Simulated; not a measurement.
**Computed paths: Br vacancy in orthorhombic CsSnBr3, charge state +1**

System: Br vacancy in orthorhombic CsSnBr3 (charge state +1). Computed with PBE, PAW (plane waves to 420 eV).

Settings: 80 host sites, the relaxed PBE lattice, one k-point at (0.250, 0.250, 0.250), smearing 0.01 eV, spin-restricted, no image-charge correction. No zero-point or tunnelling terms. Spin-orbit coupling is left out. The charge state is imposed; whether it is stable for some Fermi level was not computed. Forms of the defect that were not tried may lie lower.

Barriers: single points on a 2×2×2 k-point mesh shifted by half a step at the bands' geometries.

| Route | Start site over the lowest start site (eV) | Hop (Å) | Forward barrier (eV) | Backward barrier (eV) | Neighbours at the start | Neighbours at the saddle | Saddle order | Forward, on the band's own sampling (eV) |
|---|---|---|---|---|---|---|---|---|
| one Br atom jumps into the vacancy from a nearby Br site | 0.00 | 3.87 | 0.20 | 0.24 (band's own sampling) | Sn at 2.79, Sn at 3.22 Å | Sn at 2.76 Å | first order | 0.19 |

Paths come from climbing-image nudged elastic band runs. The end of the 3.87 Å hop relaxed to a different geometry, 0.05 eV below its start on the band's own sampling, so the start is not the lowest form found.   A further band (one Br atom jumps into the vacancy from a nearby Br site, 3.95 Å) gave 0.053 eV forward on its own sampling, its top 0.23 eV above the start of the 3.87 Å hop, but it passes through another well, so it is not taken as a result.

The whole set of runs took very roughly 26 core-hours.
